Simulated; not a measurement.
Starting geometry of a relaxation of a model of amorphous Si$_{15}$B$_{15}$N$_{35}$, as a machine-learned potential (CHGNet) left it. It is a model cell: composition and starting density were chosen by hand, and all elements were melted together.

```yaml
crystal:
  lattice:
    - [9.32322, 0.00000, 0.00000]
    - [0.00000, 9.32322, 0.00000]
    - [0.00000, 0.00000, 9.32322]
  atoms:
    - { symbol: Si, position: [0.80001, 0.63452, 0.80516] }
    - { symbol: Si, position: [0.99215, 0.58919, 0.21197] }
    - { symbol: Si, position: [0.10837, 0.46735, 0.74518] }
    - { symbol: Si, position: [0.58630, 0.03612, 0.68931] }
    - { symbol: Si, position: [0.37777, 0.45840, 0.90902] }
    - { symbol: Si, position: [0.88415, 0.93705, 0.73740] }
    - { symbol: Si, position: [0.83704, 0.86263, 0.04304] }
    - { symbol: Si, position: [0.45717, 0.47743, 0.38255] }
    - { symbol: Si, position: [0.61936, 0.23637, 0.42886] }
    - { symbol: Si, position: [0.57137, 0.98739, 0.21949] }
    - { symbol: Si, position: [0.20675, 0.51296, 0.49007] }
    - { symbol: Si, position: [0.94150, 0.39452, 0.47726] }
    - { symbol: Si, position: [0.32039, 0.73727, 0.22777] }
    - { symbol: Si, position: [0.14486, 0.96859, 0.72546] }
    - { symbol: Si, position: [0.39643, 0.77391, 0.78691] }
    - { symbol: B, position: [0.59733, 0.73879, 0.36170] }
    - { symbol: B, position: [0.71751, 0.97101, 0.47525] }
    - { symbol: B, position: [0.29505, 0.04784, 0.12103] }
    - { symbol: B, position: [0.68526, 0.11161, 0.98544] }
    - { symbol: B, position: [0.45349, 0.31920, 0.64024] }
    - { symbol: B, position: [0.44350, 0.26235, 0.17302] }
    - { symbol: B, position: [0.59047, 0.26539, 0.86587] }
    - { symbol: B, position: [0.06532, 0.05090, 0.97557] }
    - { symbol: B, position: [0.80846, 0.57457, 0.07933] }
    - { symbol: B, position: [0.23944, 0.28016, 0.99158] }
    - { symbol: B, position: [0.06326, 0.69573, 0.68372] }
    - { symbol: B, position: [0.64335, 0.76141, 0.60453] }
    - { symbol: B, position: [0.12023, 0.84351, 0.12709] }
    - { symbol: B, position: [0.77971, 0.40229, 0.01810] }
    - { symbol: B, position: [0.69390, 0.52826, 0.51357] }
    - { symbol: N, position: [0.59829, 0.10820, 0.85485] }
    - { symbol: N, position: [0.13525, 0.69306, 0.15996] }
    - { symbol: N, position: [0.70296, 0.27421, 0.98547] }
    - { symbol: N, position: [0.19124, 0.13374, 0.02969] }
    - { symbol: N, position: [0.25604, 0.90591, 0.16556] }
    - { symbol: N, position: [0.19431, 0.62088, 0.64556] }
    - { symbol: N, position: [0.31763, 0.59209, 0.34630] }
    - { symbol: N, position: [0.43269, 0.10431, 0.16798] }
    - { symbol: N, position: [0.19934, 0.38616, 0.88057] }
    - { symbol: N, position: [0.97753, 0.59733, 0.77337] }
    - { symbol: N, position: [0.84459, 0.70549, 0.14726] }
    - { symbol: N, position: [0.48985, 0.35663, 0.79315] }
    - { symbol: N, position: [0.75632, 0.37910, 0.48780] }
    - { symbol: N, position: [0.80787, 0.81809, 0.86053] }
    - { symbol: N, position: [0.03133, 0.51971, 0.37740] }
    - { symbol: N, position: [0.60455, 0.58730, 0.39938] }
    - { symbol: N, position: [0.40218, 0.63468, 0.89560] }
    - { symbol: N, position: [0.50617, 0.80851, 0.25527] }
    - { symbol: N, position: [0.02620, 0.84468, 0.65008] }
    - { symbol: N, position: [0.52302, 0.18814, 0.58447] }
    - { symbol: N, position: [0.54054, 0.84471, 0.68739] }
    - { symbol: N, position: [0.76418, 0.01721, 0.61850] }
    - { symbol: N, position: [0.68473, 0.82065, 0.46318] }
    - { symbol: N, position: [0.01232, 0.05734, 0.82304] }
    - { symbol: N, position: [0.00940, 0.93195, 0.06409] }
    - { symbol: N, position: [0.70527, 0.61967, 0.64333] }
    - { symbol: N, position: [0.37740, 0.41336, 0.53877] }
    - { symbol: N, position: [0.36590, 0.34244, 0.06201] }
    - { symbol: N, position: [0.07502, 0.36600, 0.59453] }
    - { symbol: N, position: [0.51795, 0.32577, 0.29433] }
    - { symbol: N, position: [0.88418, 0.44695, 0.13134] }
    - { symbol: N, position: [0.66762, 0.06855, 0.36516] }
    - { symbol: N, position: [0.29811, 0.92310, 0.78825] }
    - { symbol: N, position: [0.73506, 0.53733, 0.94612] }
    - { symbol: N, position: [0.70746, 0.99508, 0.08549] }
```

Method: PBE, scalar-relativistic without spin-orbit coupling (plane waves to 420 eV, PAW). Sampling: the zone centre alone; Fermi-Dirac width 0.02 eV; no spin polarisation. The cell is held.

Neighbours within Si-Si 2.60 Å, Si-B 2.28 Å, Si-N 2.08 Å, B-B 1.97 Å, B-N 1.74 Å, N-N 1.70 Å count as bonded. Two cations that share two anions don't count as bonded, nor two that share one unless they lie closer than Si-Si 2.38 Å, Si-B 2.09 Å, B-B 1.80 Å.

Question: What does the relaxation do?

Answer: The energy falls by 14 meV/atom in 16 steps, and the largest force component goes from 2.03 to 0.013 eV/Å. Self-consistency was reached. Stress components of up to 6.1 GPa stay. Mean coordination at one set of cut-offs (metal atoms count anions alone where O, N, F or Cl are present): Si 3.80 to 3.80, B 3.00 to 3.00, N 2.91 to 2.91. A later run seeded with moments lost them.

Question: Which 12 atoms move most, and how (Å, apart from the cell's own change and a common shift)?

Answer: 
```json
[
 {"atom": "N59", "dx": "-0.33", "dy": "-0.37", "dz": "0.25"},
 {"atom": "Si14", "dx": "0.02", "dy": "-0.21", "dz": "0.20"},
 {"atom": "Si15", "dx": "0.18", "dy": "0.07", "dz": "0.11"},
 {"atom": "N36", "dx": "-0.09", "dy": "-0.17", "dz": "-0.04"},
 {"atom": "Si3", "dx": "-0.09", "dy": "-0.17", "dz": "-0.06"},
 {"atom": "N63", "dx": "0.06", "dy": "-0.03", "dz": "0.17"},
 {"atom": "Si11", "dx": "0.11", "dy": "0.10", "dz": "-0.10"},
 {"atom": "Si12", "dx": "-0.04", "dy": "-0.02", "dz": "0.17"},
 {"atom": "N45", "dx": "0.06", "dy": "-0.15", "dz": "0.08"},
 {"atom": "N32", "dx": "-0.08", "dy": "0.08", "dz": "0.13"},
 {"atom": "N61", "dx": "-0.11", "dy": "0.09", "dz": "0.05"},
 {"atom": "B24", "dx": "-0.08", "dy": "0.12", "dz": "0.02"}
]
```
